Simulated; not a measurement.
Structure of amorphous Si30N40Co (periodic cell): The frame is taken from the quench, at a set temperature of 300 K (mean kinetic temperature of the stretch 321 K), run with the CHGNet potential and a short-range wall. N atoms were pushed apart under 1.9 Å during the dynamics, to hinder bonds among them. The volume is set by the preparation, not predicted. It is a model cell: composition and starting density were chosen by hand, and all elements were melted together. The stretch lasted under a few ps.

```
CoN40Si30
1.0
    9.28230     0.00000     0.00000
    0.00000     9.28230     0.00000
    0.00000     0.00000     9.28230
Si N Co
30 40 1
Direct
  0.93057   0.07739   0.89423
  0.00616   0.58951   0.15002
  0.36226   0.27729   0.26387
  0.84444   0.47928   0.40206
  0.27367   0.56750   0.00165
  0.41172   0.01891   0.80367
  0.48881   0.82288   0.54120
  0.85527   0.07069   0.20306
  0.11222   0.62263   0.73760
  0.01737   0.32285   0.66554
  0.16736   0.86635   0.95152
  0.29585   0.40678   0.51819
  0.42974   0.62828   0.28758
  0.47752   0.82296   0.10599
  0.82135   0.51737   0.86678
  0.05477   0.31573   0.13971
  0.09721   0.96596   0.66560
  0.85651   0.79748   0.90394
  0.73672   0.79270   0.33616
  0.63272   0.05888   0.97435
  0.51982   0.35974   0.95571
  0.10252   0.15792   0.39915
  0.18067   0.70616   0.47058
  0.69646   0.61939   0.64701
  0.78347   0.24211   0.45244
  0.06992   0.88514   0.28096
  0.41091   0.53414   0.70279
  0.65684   0.31566   0.16717
  0.54990   0.05819   0.48456
  0.59412   0.29819   0.67788
  0.60086   0.72357   0.22570
  0.08331   0.77744   0.62329
  0.80407   0.68751   0.77189
  0.19495   0.91896   0.13069
  0.44039   0.14104   0.35782
  0.35963   0.74497   0.42554
  0.62981   0.90265   0.44760
  0.15933   0.28855   0.53255
  0.69151   0.12024   0.14412
  0.14713   0.47081   0.07984
  0.99658   0.47529   0.78054
  0.88728   0.64292   0.01493
  0.91528   0.15479   0.35926
  0.68554   0.45444   0.72925
  0.88413   0.37314   0.54070
  0.43280   0.36433   0.62118
  0.76717   0.97232   0.89944
  0.36717   0.67287   0.11858
  0.95597   0.16849   0.05852
  0.77649   0.64872   0.46295
  0.70512   0.38923   0.99090
  0.17702   0.23043   0.24399
  0.99887   0.90629   0.88747
  0.99335   0.14762   0.72838
  0.08306   0.70192   0.30172
  0.24028   0.56188   0.60290
  0.52748   0.19108   0.84664
  0.87170   0.89782   0.25565
  0.47066   0.31914   0.12156
  0.23408   0.98555   0.81566
  0.51683   0.67639   0.65811
  0.35291   0.45607   0.34501
  0.10980   0.98137   0.45849
  0.69678   0.36545   0.34164
  0.40039   0.49222   0.88921
  0.43857   0.97685   0.62272
  0.94257   0.44474   0.24734
  0.66779   0.17289   0.56738
  0.49226   0.93673   0.95569
  0.20995   0.69102   0.88680
  0.36527   0.98647   0.22870
```

Level of theory: PBE, scalar-relativistic without spin-orbit coupling (plane waves to 420 eV, PAW). Sampling: the zone centre alone; Fermi-Dirac width 0.01 eV; collinear spin, started from moments on atoms; no Hubbard U, moments started parallel, and no other order was tried (at the end a net moment of 1.0 μB, with unpaired spins of both signs, a broken-symmetry state; no other order was tried).

Question: What static pressure (without the ions' kinetic part) does the frame have on this sampling and cutoff?

Answer: 2.1 kbar

Question: Give the DFT forces beside those of the CHGNet potential, and the mean absolute difference of the components.

Answer: 
```json
[
 {"atom": "Si1", "Fx": "-0.04", "Fy": "0.77", "Fz": "-0.03", "Fx CHGNet": "-0.27", "Fy CHGNet": "0.53", "Fz CHGNet": "-0.31"},
 {"atom": "Si2", "Fx": "0.98", "Fy": "-0.78", "Fz": "1.47", "Fx CHGNet": "0.64", "Fy CHGNet": "-0.68", "Fz CHGNet": "1.02"},
 {"atom": "Si3", "Fx": "0.03", "Fy": "0.45", "Fz": "0.11", "Fx CHGNet": "-0.32", "Fy CHGNet": "1.05", "Fz CHGNet": "-0.24"},
 {"atom": "Si4", "Fx": "-1.38", "Fy": "1.26", "Fz": "-1.91", "Fx CHGNet": "-0.79", "Fy CHGNet": "0.74", "Fz CHGNet": "-1.11"},
 {"atom": "Si5", "Fx": "2.17", "Fy": "0.31", "Fz": "0.06", "Fx CHGNet": "1.44", "Fy CHGNet": "0.26", "Fz CHGNet": "0.01"},
 {"atom": "Si6", "Fx": "0.13", "Fy": "-0.22", "Fz": "-0.76", "Fx CHGNet": "-0.14", "Fy CHGNet": "0.18", "Fz CHGNet": "-0.47"},
 {"atom": "Si7", "Fx": "-1.65", "Fy": "-2.64", "Fz": "0.37", "Fx CHGNet": "-1.07", "Fy CHGNet": "-2.08", "Fz CHGNet": "0.14"},
 {"atom": "Si8", "Fx": "0.83", "Fy": "1.86", "Fz": "-0.64", "Fx CHGNet": "0.65", "Fy CHGNet": "1.40", "Fz CHGNet": "-0.27"},
 {"atom": "Si9", "Fx": "-0.52", "Fy": "0.90", "Fz": "0.48", "Fx CHGNet": "-0.45", "Fy CHGNet": "0.70", "Fz CHGNet": "-0.01"},
 {"atom": "Si10", "Fx": "-0.61", "Fy": "-0.04", "Fz": "-1.79", "Fx CHGNet": "-0.64", "Fy CHGNet": "-0.03", "Fz CHGNet": "-1.46"},
 {"atom": "Si11", "Fx": "0.99", "Fy": "1.25", "Fz": "-0.02", "Fx CHGNet": "0.57", "Fy CHGNet": "0.91", "Fz CHGNet": "-0.59"},
 {"atom": "Si12", "Fx": "-1.10", "Fy": "-1.56", "Fz": "-3.33", "Fx CHGNet": "-1.01", "Fy CHGNet": "-0.63", "Fz CHGNet": "-2.20"},
 {"atom": "Si13", "Fx": "-0.39", "Fy": "-0.11", "Fz": "0.22", "Fx CHGNet": "-0.26", "Fy CHGNet": "-0.09", "Fz CHGNet": "0.35"},
 {"atom": "Si14", "Fx": "-0.31", "Fy": "0.11", "Fz": "1.48", "Fx CHGNet": "0.18", "Fy CHGNet": "-0.50", "Fz CHGNet": "0.33"},
 {"atom": "Si15", "Fx": "-0.52", "Fy": "-0.91", "Fz": "1.24", "Fx CHGNet": "-0.24", "Fy CHGNet": "-0.45", "Fz CHGNet": "0.79"},
 {"atom": "Si16", "Fx": "-0.91", "Fy": "0.99", "Fz": "0.86", "Fx CHGNet": "-0.83", "Fy CHGNet": "0.67", "Fz CHGNet": "0.24"},
 {"atom": "Si17", "Fx": "0.54", "Fy": "0.00", "Fz": "-0.12", "Fx CHGNet": "0.31", "Fy CHGNet": "0.59", "Fz CHGNet": "0.10"},
 {"atom": "Si18", "Fx": "-1.65", "Fy": "0.10", "Fz": "0.57", "Fx CHGNet": "-1.15", "Fy CHGNet": "0.01", "Fz CHGNet": "0.03"},
 {"atom": "Si19", "Fx": "-1.28", "Fy": "-0.46", "Fz": "1.23", "Fx CHGNet": "-0.51", "Fy CHGNet": "-0.18", "Fz CHGNet": "0.96"},
 {"atom": "Si20", "Fx": "-1.39", "Fy": "0.67", "Fz": "0.65", "Fx CHGNet": "-0.82", "Fy CHGNet": "0.59", "Fz CHGNet": "0.60"},
 {"atom": "Si21", "Fx": "-0.55", "Fy": "1.17", "Fz": "-2.09", "Fx CHGNet": "-0.06", "Fy CHGNet": "0.77", "Fz CHGNet": "-1.36"},
 {"atom": "Si22", "Fx": "-0.19", "Fy": "1.23", "Fz": "1.01", "Fx CHGNet": "-0.43", "Fy CHGNet": "0.85", "Fz CHGNet": "1.03"},
 {"atom": "Si23", "Fx": "0.39", "Fy": "0.73", "Fz": "0.05", "Fx CHGNet": "0.06", "Fy CHGNet": "0.17", "Fz CHGNet": "0.08"},
 {"atom": "Si24", "Fx": "-0.32", "Fy": "1.03", "Fz": "-2.32", "Fx CHGNet": "0.40", "Fy CHGNet": "0.68", "Fz CHGNet": "-1.36"},
 {"atom": "Si25", "Fx": "1.83", "Fy": "1.18", "Fz": "-0.70", "Fx CHGNet": "2.08", "Fy CHGNet": "1.45", "Fz CHGNet": "-0.87"},
 {"atom": "Si26", "Fx": "0.57", "Fy": "-0.09", "Fz": "-0.55", "Fx CHGNet": "-0.13", "Fy CHGNet": "-0.32", "Fz CHGNet": "-0.13"},
 {"atom": "Si27", "Fx": "0.74", "Fy": "0.47", "Fz": "2.35", "Fx CHGNet": "-0.04", "Fy CHGNet": "-0.12", "Fz CHGNet": "1.39"},
 {"atom": "Si28", "Fx": "0.95", "Fy": "-0.67", "Fz": "0.29", "Fx CHGNet": "0.49", "Fy CHGNet": "-0.40", "Fz CHGNet": "-0.51"},
 {"atom": "Si29", "Fx": "-2.60", "Fy": "2.53", "Fz": "-0.24", "Fx CHGNet": "-1.89", "Fy CHGNet": "1.52", "Fz CHGNet": "-0.16"},
 {"atom": "Si30", "Fx": "-0.23", "Fy": "-0.16", "Fz": "1.02", "Fx CHGNet": "-0.27", "Fy CHGNet": "0.35", "Fz CHGNet": "1.35"},
 {"atom": "N31", "Fx": "-0.30", "Fy": "-0.37", "Fz": "-0.42", "Fx CHGNet": "-0.93", "Fy CHGNet": "-0.18", "Fz CHGNet": "-0.63"},
 {"atom": "N32", "Fx": "0.59", "Fy": "-1.22", "Fz": "0.43", "Fx CHGNet": "0.31", "Fy CHGNet": "-1.03", "Fz CHGNet": "0.36"},
 {"atom": "N33", "Fx": "-0.23", "Fy": "0.23", "Fz": "0.49", "Fx CHGNet": "-0.45", "Fy CHGNet": "0.18", "Fz CHGNet": "0.19"},
 {"atom": "N34", "Fx": "-1.57", "Fy": "-0.19", "Fz": "0.55", "Fx CHGNet": "-0.92", "Fy CHGNet": "0.06", "Fz CHGNet": "0.66"},
 {"atom": "N35", "Fx": "0.58", "Fy": "-0.77", "Fz": "0.63", "Fx CHGNet": "0.18", "Fy CHGNet": "-0.95", "Fz CHGNet": "0.24"},
 {"atom": "N36", "Fx": "0.28", "Fy": "0.50", "Fz": "-0.81", "Fx CHGNet": "0.18", "Fy CHGNet": "0.24", "Fz CHGNet": "-0.67"},
 {"atom": "N37", "Fx": "0.95", "Fy": "-1.71", "Fz": "0.00", "Fx CHGNet": "0.71", "Fy CHGNet": "-1.15", "Fz CHGNet": "-0.12"},
 {"atom": "N38", "Fx": "-1.59", "Fy": "-1.01", "Fz": "0.48", "Fx CHGNet": "-1.11", "Fy CHGNet": "-0.76", "Fz CHGNet": "0.44"},
 {"atom": "N39", "Fx": "-1.97", "Fy": "1.28", "Fz": "-0.43", "Fx CHGNet": "-1.82", "Fy CHGNet": "0.80", "Fz CHGNet": "-0.41"},
 {"atom": "N40", "Fx": "-1.99", "Fy": "-0.74", "Fz": "-0.10", "Fx CHGNet": "-1.94", "Fy CHGNet": "-0.32", "Fz CHGNet": "-0.03"},
 {"atom": "N41", "Fx": "1.28", "Fy": "-0.65", "Fz": "-0.23", "Fx CHGNet": "1.30", "Fy CHGNet": "-0.40", "Fz CHGNet": "0.03"},
 {"atom": "N42", "Fx": "0.52", "Fy": "1.07", "Fz": "0.28", "Fx CHGNet": "0.19", "Fy CHGNet": "0.70", "Fz CHGNet": "0.41"},
 {"atom": "N43", "Fx": "-0.49", "Fy": "0.21", "Fz": "-0.82", "Fx CHGNet": "-0.59", "Fy CHGNet": "0.11", "Fz CHGNet": "-0.44"},
 {"atom": "N44", "Fx": "-0.15", "Fy": "-1.59", "Fz": "0.03", "Fx CHGNet": "-0.27", "Fy CHGNet": "-1.09", "Fz CHGNet": "-0.30"},
 {"atom": "N45", "Fx": "0.23", "Fy": "-1.15", "Fz": "0.73", "Fx CHGNet": "0.18", "Fy CHGNet": "-0.73", "Fz CHGNet": "0.54"},
 {"atom": "N46", "Fx": "1.53", "Fy": "0.96", "Fz": "1.39", "Fx CHGNet": "1.49", "Fy CHGNet": "0.61", "Fz CHGNet": "1.29"},
 {"atom": "N47", "Fx": "0.69", "Fy": "0.41", "Fz": "-0.30", "Fx CHGNet": "0.61", "Fy CHGNet": "0.32", "Fz CHGNet": "-0.37"},
 {"atom": "N48", "Fx": "-0.13", "Fy": "-1.15", "Fz": "0.18", "Fx CHGNet": "0.37", "Fy CHGNet": "-0.28", "Fz CHGNet": "0.46"},
 {"atom": "N49", "Fx": "0.68", "Fy": "0.02", "Fz": "-0.23", "Fx CHGNet": "0.79", "Fy CHGNet": "0.07", "Fz CHGNet": "-0.02"},
 {"atom": "N50", "Fx": "0.16", "Fy": "-0.75", "Fz": "-0.27", "Fx CHGNet": "-0.15", "Fy CHGNet": "-0.52", "Fz CHGNet": "-0.20"},
 {"atom": "N51", "Fx": "-0.26", "Fy": "0.68", "Fz": "0.78", "Fx CHGNet": "-0.38", "Fy CHGNet": "0.42", "Fz CHGNet": "1.02"},
 {"atom": "N52", "Fx": "1.60", "Fy": "-0.74", "Fz": "0.71", "Fx CHGNet": "1.42", "Fy CHGNet": "-0.70", "Fz CHGNet": "0.51"},
 {"atom": "N53", "Fx": "2.93", "Fy": "-1.21", "Fz": "-0.32", "Fx CHGNet": "2.65", "Fy CHGNet": "-1.11", "Fz CHGNet": "0.11"},
 {"atom": "N54", "Fx": "-0.22", "Fy": "-1.17", "Fz": "0.82", "Fx CHGNet": "-0.06", "Fy CHGNet": "-1.37", "Fz CHGNet": "0.41"},
 {"atom": "N55", "Fx": "0.00", "Fy": "-1.03", "Fz": "1.07", "Fx CHGNet": "0.18", "Fy CHGNet": "-0.44", "Fz CHGNet": "0.63"},
 {"atom": "N56", "Fx": "-0.83", "Fy": "0.14", "Fz": "1.40", "Fx CHGNet": "-0.45", "Fy CHGNet": "0.20", "Fz CHGNet": "0.94"},
 {"atom": "N57", "Fx": "0.70", "Fy": "-0.10", "Fz": "-0.40", "Fx CHGNet": "0.33", "Fy CHGNet": "-0.35", "Fz CHGNet": "-0.59"},
 {"atom": "N58", "Fx": "1.20", "Fy": "-1.42", "Fz": "-0.73", "Fx CHGNet": "1.09", "Fy CHGNet": "-1.26", "Fz CHGNet": "-0.32"},
 {"atom": "N59", "Fx": "0.43", "Fy": "-0.22", "Fz": "0.75", "Fx CHGNet": "0.30", "Fy CHGNet": "-0.40", "Fz CHGNet": "0.98"},
 {"atom": "N60", "Fx": "-0.20", "Fy": "0.07", "Fz": "-0.49", "Fx CHGNet": "-0.11", "Fy CHGNet": "0.03", "Fz CHGNet": "-0.32"},
 {"atom": "N61", "Fx": "1.39", "Fy": "0.81", "Fz": "-0.83", "Fx CHGNet": "0.73", "Fy CHGNet": "0.76", "Fz CHGNet": "-0.53"},
 {"atom": "N62", "Fx": "0.36", "Fy": "-0.04", "Fz": "0.26", "Fx CHGNet": "0.47", "Fy CHGNet": "-0.05", "Fz CHGNet": "0.35"},
 {"atom": "N63", "Fx": "0.91", "Fy": "0.43", "Fz": "-0.38", "Fx CHGNet": "0.89", "Fy CHGNet": "0.48", "Fz CHGNet": "-0.24"},
 {"atom": "N64", "Fx": "-0.30", "Fy": "-0.12", "Fz": "-0.53", "Fx CHGNet": "-0.47", "Fy CHGNet": "-0.04", "Fz CHGNet": "-0.41"},
 {"atom": "N65", "Fx": "0.85", "Fy": "-1.47", "Fz": "-1.61", "Fx CHGNet": "1.02", "Fy CHGNet": "-1.35", "Fz CHGNet": "-1.30"},
 {"atom": "N66", "Fx": "0.84", "Fy": "1.33", "Fz": "0.42", "Fx CHGNet": "0.93", "Fy CHGNet": "1.16", "Fz CHGNet": "0.36"},
 {"atom": "N67", "Fx": "1.10", "Fy": "0.71", "Fz": "-1.15", "Fx CHGNet": "0.86", "Fy CHGNet": "0.47", "Fz CHGNet": "-0.99"},
 {"atom": "N68", "Fx": "-0.60", "Fy": "-0.69", "Fz": "1.27", "Fx CHGNet": "-0.79", "Fy CHGNet": "-0.86", "Fz CHGNet": "1.00"},
 {"atom": "N69", "Fx": "0.07", "Fy": "-0.26", "Fz": "-0.37", "Fx CHGNet": "0.02", "Fy CHGNet": "-0.34", "Fz CHGNet": "0.23"},
 {"atom": "N70", "Fx": "-2.04", "Fy": "1.19", "Fz": "-1.36", "Fx CHGNet": "-1.65", "Fy CHGNet": "0.86", "Fz CHGNet": "-0.89"},
 {"atom": "Co71", "Fx": "-1.55", "Fy": "0.33", "Fz": "0.14", "Fx CHGNet": "-0.61", "Fy CHGNet": "0.26", "Fz CHGNet": "0.24"}
]
```
(forces in eV/Å)
Mean absolute difference 0.304 eV/Å against an r.m.s. DFT component of 1.00 eV/Å.
